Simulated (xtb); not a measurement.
xtb 6.7.1, GFN1-xTB: Zn(amdMe)(fmdH)(dme) (CC1[N](C)[Zn]23([NH]C=[NH]->2)(<-[N]=1C)<-[O](C)CC[O]->3C), 38 atoms. The geometry is a generated start, not checked to be a minimum at this level.

```json
{
 "method": "GFN1-xTB",
 "--acc": "1 (default)",
 "--etemp (K)": "300 (default)",
 "detailed input (--input)": "none: ANC optimiser, Lindh (1995) Hessian, microcycle=20, maxdispl=1.0, hlow=0.01 (default)",
 "basis_functions": "108",
 "valence_electrons": "92"
}
```

Charge 0 and multiplicity 1 are set for this test and not shown to be the ground state.

The structure is relaxed from this start with --opt LEVEL for the levels crude, sloppy, loose, lax, normal, tight, vtight, extreme, once each. Up to the end of the extreme run atoms move by at most 0.70 Å along an axis.

Question: Which level is enough to come within 20 meV of the tightest end point?

Answer: sloppy: 12 cycles against 93, ending 10 meV above.

```json
[
 {"level": "crude", "cycles": "6", "energy above the extreme run (meV)": "33", "gradient norm (eV/Å)": "0.21"},
 {"level": "sloppy", "cycles": "12", "energy above the extreme run (meV)": "10", "gradient norm (eV/Å)": "0.13"},
 {"level": "loose", "cycles": "13", "energy above the extreme run (meV)": "9.3", "gradient norm (eV/Å)": "0.10"},
 {"level": "lax", "cycles": "18", "energy above the extreme run (meV)": "6.1", "gradient norm (eV/Å)": "0.083"},
 {"level": "normal", "cycles": "25", "energy above the extreme run (meV)": "4.4", "gradient norm (eV/Å)": "0.024"},
 {"level": "tight", "cycles": "68", "energy above the extreme run (meV)": "0.41", "gradient norm (eV/Å)": "0.0063"},
 {"level": "vtight", "cycles": "86", "energy above the extreme run (meV)": "0.016", "gradient norm (eV/Å)": "0.0062"},
 {"level": "extreme", "cycles": "93", "energy above the extreme run (meV)": "—", "gradient norm (eV/Å)": "0.0021"}
]
```
